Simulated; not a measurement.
**Effect of pressure 30 GPa on BaF2**

Base system: BaF2 in the fluorite structure (space group Fm-3m, No. 225; a = 6.137 Å).

Perturbation: a hydrostatic pressure of 30 GPa.

All numbers come from an electronic-structure code, PBEsol, PAW, cutoff 420 eV, spin-orbit coupling left out. Γ-centred 9×9×9 mesh, Fermi–Dirac width 0.05 eV.

| quantity | base | changed | shift |
|---|---|---|---|
| volume per atom | 19.27 Å³ | 14.85 Å³ | -4.42 Å³ |
| density | 5.04 g/cm³ | 6.54 g/cm³ | +1.50 g/cm³ |
| shortest interatomic distance | 2.658 Å | 2.436 Å | -0.2211 Å |
| enthalpy H = E + PV relative to the base's energy | – | +3.10 eV/atom | – |
| band gap | 6.83 eV | 7.44 eV | +0.61 eV |
| gap character | indirect, K–Γ (36 % along) → Γ | indirect, K–Γ (33 % along) → X | – |
| smallest direct gap | 6.95 eV | 7.45 eV | +0.50 eV |
| width of the top valence band | 0.26 eV | 0.48 eV | +0.22 eV |
| electron mass | 0.48 mₑ (at Γ) | 0.87 mₑ along k, 2.5 mₑ across (at X) | – |
| valley order (the lowest conduction-band minima on the path, energy above the VBM, named in the base's zone) | Γ 6.83 eV; X along ⟨100⟩ 7.29 eV | X along ⟨100⟩ 7.44 eV; Γ 7.80 eV | – |

Final structure:

```yaml
crystal:
  lattice:
    - [0.00000, 2.81335, 2.81335]
    - [2.81335, 0.00000, 2.81335]
    - [2.81335, 2.81335, 0.00000]
  atoms:
    - { symbol: Ba, position: [0.00000, 0.00000, 0.00000] }
    - { symbol: F, position: [0.25000, 0.25000, 0.25000] }
    - { symbol: F, position: [0.75000, 0.75000, 0.75000] }
```

Load acts through the strain it causes; cell and atoms are relaxed under it. Masses are band curvatures over ±0.01 Å⁻¹ around the edge. Along k means along the line from Γ to the band edge. Stability against distortions was not tested. Competing high-pressure phases were not computed: real BaF2 leaves the fluorite structure for denser ones well below 30 GPa, so the changed column describes a hypothetical compressed fluorite.
